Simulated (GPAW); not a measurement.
A user runs GPAW on AlSb (F-43m, 2 atoms in the cell) and asks whether the run is sound. The aim is a self-consistent single point with DFT PBEsol, plane waves, GPAW PAW datasets PBEsol (made by gpaw-setup).

Cell that was meant: a = 4.2926 Å, b = 4.2926 Å, c = 4.2926 Å, α = 60.00°, β = 60.00°, γ = 60.00°.

Part of the input:

```python
            nbands=-8,
            convergence={'density': 1e-05, 'bands': -6},
            symmetry={'symmorphic': False, 'tolerance': 0.0005},
            charge=-1,
            maxiter=120,
            txt='-')
```

Output, abridged:

```
Input parameters:
  charge: -1
  convergence: {bands: -6,
                density: 1e-05}
  kpts: {gamma: True,
         size: (6, 6, 6)}
   [... lines left out ...]
   1 Sb     4.552962    4.552962    4.552962    ( 0.0000,  0.0000,  0.0000)

Unit cell:
           periodic     x           y           z      points  spacing
  1. axis:    yes    0.000000    3.035308    3.035308    25     0.1402
  2. axis:    yes    3.035308    0.000000    3.035308    25     0.1402
  3. axis:    yes    3.035308    3.035308    0.000000    25     0.1402

  Lengths:   4.292574   4.292574   4.292574
  Angles:   60.000000  60.000000  60.000000

Effective grid spacing dv^(1/3) = 0.1530
     iter     time        total  log10-change:
                         energy   eigst   dens
iter:   1 --:--:--    -2.930035   +0.98
iter:   2 --:--:--    -2.993091   +0.26  -1.44
iter:   3 --:--:--    -2.968648   -1.27  -1.46
iter:   4 --:--:--    -2.974559   -2.07  -1.74
iter:   5 --:--:--    -2.966679c  -3.35  -2.10
iter:   6 --:--:--    -2.965727c  -4.03  -2.76
iter:   7 --:--:--    -2.965759c  -5.15  -3.00
iter:   8 --:--:--    -2.965629c  -4.46  -2.91
iter:   9 --:--:--    -2.965632c  -5.75  -3.56
iter:  10 --:--:--    -2.965672c  -5.95  -3.60
iter:  11 --:--:--    -2.965606c  -5.08  -3.44
iter:  12 --:--:--    -2.965609c  -6.26  -4.28
iter:  13 --:--:--    -2.965608c  -8.16c -4.27
iter:  14 --:--:--    -2.965605c  -6.73  -4.30
iter:  15 --:--:--    -2.965605c  -7.81c -4.53
iter:  16 --:--:--    -2.965605c  -7.18  -4.61
iter:  17 --:--:--    -2.965605c  -8.28c -4.74
iter:  18 --:--:--    -2.965605c  -8.91c -5.03c
Converged after 18 iterations.

Dipole moment: (4.605458, 4.605458, 4.605458) |e|*Ang

Energy contributions relative to reference atoms: (reference = -182794.911189)

Kinetic:        +42.697514
Potential:      -25.406687
External:        +0.000000
XC:             -20.428059
Entropy (-ST):   +0.000000
Local:           +0.171627
SIC:             +0.000000
--------------------------
Free energy:     -2.965605
Extrapolated:    -2.965605

Showing only first 2 kpts
 Kpt  Band  Eigenvalues  Occupancy
  0     7      4.28514    2.00000
  0     8      4.28514    2.00000
  0     9      6.09547    2.00000
  0    10      7.40353    0.00000

  1     7      3.39060    2.00000
  1     8      3.39060    2.00000
  1     9      6.40259    2.00000
  1    10      7.72372    0.00000

Fermi level: 6.42831

No gap
No difference between direct/indirect transitions
Energy (eV): -2.965605

Forces in eV/Ang:
  0 Al   -0.00000   -0.00000    0.00000
  1 Sb    0.00000    0.00000    0.00000

Stress tensor:
    -0.190282     0.000000    -0.000000
     0.000000    -0.190282     0.000000
    -0.000000     0.000000    -0.190282
Stress (GPa, Voigt): [-30.4866 -30.4866 -30.4866   0.      -0.       0.    ]
```

Task: Is anything amiss in this input, and did it matter?

Result: The run is not sound. The fault is an unintended net charge. A charged periodic cell changes the electron count and is neutralised by a uniform background, so energy, forces and pressure belong to another system. To fix it, remove the charge. The run converged in 18 iterations without an error; against the sound input the pressure goes from 2.42 to 30.49 GPa and no clean gap remains on the mesh (levels overlap or are partly filled), against 1.07 eV before.

An input that runs soundly differs in these lines (not the only fix; some lines may just follow from the change or write a value another way):
```diff
-            charge=-1,
```

With that input, the run converged in 22 iterations: free energy E − TS (from the program's reference atoms) -9.1393 eV; top of the valence band (on the code's own zero) 4.57 eV; gap on the k-point mesh 1.07 eV; pressure 2.42 GPa (DFT PBEsol, plane waves, GPAW PAW datasets PBEsol (made by gpaw-setup)).

On the sound input: the starting cell comes from a database of computed structures (which also holds hypothetical and non-ambient phases and stackings), without a prior relaxation at this level. Its lattice was rescaled by a random factor within 2.5 % of one. Spin-orbit coupling is off.
